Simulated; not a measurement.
Carrier doping in CdTe

The parent structure is CdTe in the wurtzite structure (space group P6_3mc, No. 186; a = 4.583 Å, c = 7.516 Å; a cell from a computed database, its experimental status unchecked).

Carriers are added at fixed cell with a uniform background; the Fermi–Dirac width is that of 300 K.

Calculations: PBEsol, without spin-orbit coupling.

Notes on the quantities. Fermi level from band edge: Fermi level relative to the doped band's edge (positive inside the band; to 0.05 eV).

```json
[
 {"variant": "undoped", "Fermi level from band edge": "–", "gap between the host's bands": "0.69 eV"},
 {"variant": "electrons 1.0×10^21 cm⁻³", "Fermi level from band edge": "+1.30 eV", "gap between the host's bands": "0.68 eV"},
 {"variant": "electrons 1.5×10^21 cm⁻³", "Fermi level from band edge": "+1.40 eV", "gap between the host's bands": "0.67 eV"},
 {"variant": "electrons 2.0×10^21 cm⁻³", "Fermi level from band edge": "+1.45 eV", "gap between the host's bands": "0.66 eV"},
 {"variant": "electrons 7.0×10^21 cm⁻³", "Fermi level from band edge": "+1.75 eV", "gap between the host's bands": "0.59 eV"},
 {"variant": "holes 1.0×10^21 cm⁻³", "Fermi level from band edge": "+0.25 eV", "gap between the host's bands": "0.72 eV"},
 {"variant": "holes 1.5×10^21 cm⁻³", "Fermi level from band edge": "+0.30 eV", "gap between the host's bands": "0.74 eV"},
 {"variant": "holes 2.0×10^21 cm⁻³", "Fermi level from band edge": "+0.35 eV", "gap between the host's bands": "0.75 eV"},
 {"variant": "holes 7.0×10^21 cm⁻³", "Fermi level from band edge": "+0.65 eV", "gap between the host's bands": "0.90 eV"}
]
```

Carriers are added with a uniform compensating background; total energy and stress of such cells depend on the potential's zero and are not compared; many-body gap narrowing is missing at this level. With Te present, leaving out spin-orbit coupling can change the band edges. No phonon test of stability was made. This is not the structure that CdTe has at room temperature and ambient pressure.
